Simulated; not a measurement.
## Magnetic orders in MnPt

The parent structure is MnPt (space group P4/mmm, No. 123; ferromagnetic).

MnPt has the tetragonal space group P4/mmm (No. 123), Pearson symbol tP2. Conventional cell: a = b = 2.870 Å, c = 3.497 Å, α = β = γ = 90.00°. Mn on 1a is coordinated by 8 Pt at 2.679 Å and 4 Mn at 2.870 Å. Pt on 1d is surrounded by 8 Mn at 2.679 Å and 4 Pt at 2.870 Å. (Neighbours: up to the widest gap in distance over summed covalent radii, below 1.35, at either atom.)

Each order is relaxed in cell and atoms; arrows give the starting signs on the magnetic atoms.

Method: PBEsol, scalar-relativistic without spin-orbit coupling.

Notes on the quantities. energy relative to the base: σ→0; to 0.01 eV only: unlike meshes or grids.

```csv
variant,shortest interatomic distance,largest site moment,energy relative to the base
base,267.9 pm,3.72 μB,0.00 eV/atom
"↑↓ start, q = (0, 0, 1/2), 4 atoms",268.7 pm,3.63 μB,-0.02 eV/atom
"↑↓ start, q = (1/2, 1/2, 0), 4 atoms",267.9 pm,3.53 μB,-0.19 eV/atom
"↑↓ start, q = (0, 1/2, 1/2), 4 atoms",267.7 pm,3.53 μB,-0.04 eV/atom
"↑↓ start, q = (0, 1/2, 0), 4 atoms",267.6 pm,3.54 μB,-0.12 eV/atom
non-magnetic,261.4 pm,–,+0.18 eV/atom
"↑↓ start, q = (1/2, 1/2, 1/2), 4 atoms",267.9 pm,3.42 μB,-0.15 eV/atom
```

The magnetic state is the one reached from the starting moments; the real material's order can differ, and small cells can't hold many antiferromagnetic ones. No phonon test of stability was made. Spin-polarised in the final run: ↑↓ start, q = (0, 0, 1/2), 4 atoms, base, ↑↓ start, q = (1/2, 1/2, 0), 4 atoms, ↑↓ start, q = (0, 1/2, 1/2), 4 atoms, ↑↓ start, q = (0, 1/2, 0), 4 atoms and ↑↓ start, q = (1/2, 1/2, 1/2), 4 atoms; the other runs are not.
